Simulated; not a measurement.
## (ZnS)1/(CdS)7 wurtzite (10-10) superlattice on ZnS (ZnS held in this type, which need not be the stable form)

A (10-10) superlattice of 1 layers of ZnS and 7 of CdS (both in the wurtzite type), in-plane lattice that of ZnS; the cell holds Zn2S16Cd14 (ZnS held in this type, which need not be the stable form).

Calculation: PBE (plane waves to 420 eV, PAW). Spin–orbit coupling is left out; PBE gaps are too small against experiment. Its k-point mesh 6×4×1, Fermi–Dirac width 0.01 eV.

```
Property                                                                                         Result
----------------------------------------------------------------------  -------------------------------
period                                                                                          31.01 Å
in-plane lattice vector                                                                         3.845 Å
strain of bulk CdS held on this lattice, in plane and along the normal  -8.37 and -7.66 %, then +8.91 %
PBE gap of the superlattice over the mesh and listed points off it                              0.97 eV
```

```
CELL_PARAMETERS angstrom
      3.84516     0.00000     0.00000
      0.00000     6.30568     0.00000
      0.00000     0.00000    31.01182
ATOMIC_POSITIONS crystal
  Zn 0.00000 0.99487 0.00031
  S  0.00000 0.36581 0.00140
  Zn 0.50000 0.49487 0.03635
  S  0.50000 0.86581 0.03526
  Cd 0.50000 0.98741 0.11345
  S  0.50000 0.38708 0.10867
  Cd 0.00000 0.48989 0.15714
  S  0.00000 0.88849 0.16222
  Cd 0.00000 0.98989 0.24139
  S  0.00000 0.38845 0.23627
  Cd 0.50000 0.48985 0.28477
  S  0.50000 0.88847 0.28988
  Cd 0.50000 0.99023 0.36900
  S  0.50000 0.38882 0.36391
  Cd 0.00000 0.49035 0.41240
  S  0.00000 0.88896 0.41752
  Cd 0.00000 0.99042 0.49664
  S  0.00000 0.38902 0.49153
  Cd 0.50000 0.49042 0.54002
  S  0.50000 0.88902 0.54514
  Cd 0.50000 0.99035 0.62427
  S  0.50000 0.38896 0.61915
  Cd 0.00000 0.49023 0.66767
  S  0.00000 0.88882 0.67275
  Cd 0.00000 0.98985 0.75189
  S  0.00000 0.38847 0.74679
  Cd 0.50000 0.48989 0.79528
  S  0.50000 0.88845 0.80039
  Cd 0.50000 0.98989 0.87952
  S  0.50000 0.38849 0.87444
  Cd 0.00000 0.48741 0.92321
  S  0.00000 0.88708 0.92799
```
